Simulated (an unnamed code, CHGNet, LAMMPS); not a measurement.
**L1₀ (CuAu-type) CoPt, lattice parameter c**

Reference value: 3.707 Å (measured, temperature not stated, no zero-point or thermal correction; as tabulated in Karoui et al. (2013), arXiv:1204.5845).

| level (code) | value (Å) |
|---|---|
| Lennard-Jones jacobson2022 (LAMMPS) | 3.525 |
| CHGNet 0.3.0 | 3.673 |
| LDA (unnamed code) | 3.618 |
| PBE (unnamed code) | 3.728 |
| rVV10 (unnamed code) | [?] |
| r²SCAN (unnamed code) | [?] |
| B3LYP (VWN-RPA form) (unnamed code) | 3.665 |

**Question.** Fill in the missing entries.

**Answer.** 
- rVV10 (unnamed code), value (Å): 3.744
- r²SCAN (unnamed code), value (Å): 3.732

Differences against the reference: Lennard-Jones jacobson2022 -4.91 %, CHGNet 0.3.0 -0.92 %, LDA -2.40 %, PBE +0.57 %, rVV10 +1.00 %, r²SCAN +0.67 %, B3LYP (VWN-RPA form) -1.13 %.

Leaving aside Lennard-Jones jacobson2022 (doubt noted below): The reference's temperature isn't stated, so close values are not ranked against it.

The reference isn't brought to a static lattice, while the calculations are for one, so the differences are not the levels' errors alone. Spin-polarised runs: LDA (parallel moments), PBE (parallel moments), rVV10 (parallel moments), r²SCAN (parallel moments), B3LYP (VWN-RPA form) (parallel moments). Density-functional levels without +SOC have no spin–orbit coupling. Lennard-Jones jacobson2022: the pair parameters belong to the elements and are mixed by rule. Lennard-Jones jacobson2022: the cell was relaxed with its symmetry kept. Cutoffs and k meshes differ between the levels. The unnamed code's density-functional and Hartree–Fock values are scalar-relativistic unless marked +SOC, with PAW data made under PBE.

Empirical potentials (Lennard-Jones jacobson2022) are fitted to chosen data: where that held the value shown, agreement is built in, and what lay outside the fit can be far off. Machine-learned potentials (CHGNet 0.3.0) are trained on DFT data: a solid inside that data is no test of them.

Differences are worked out from the printed values.
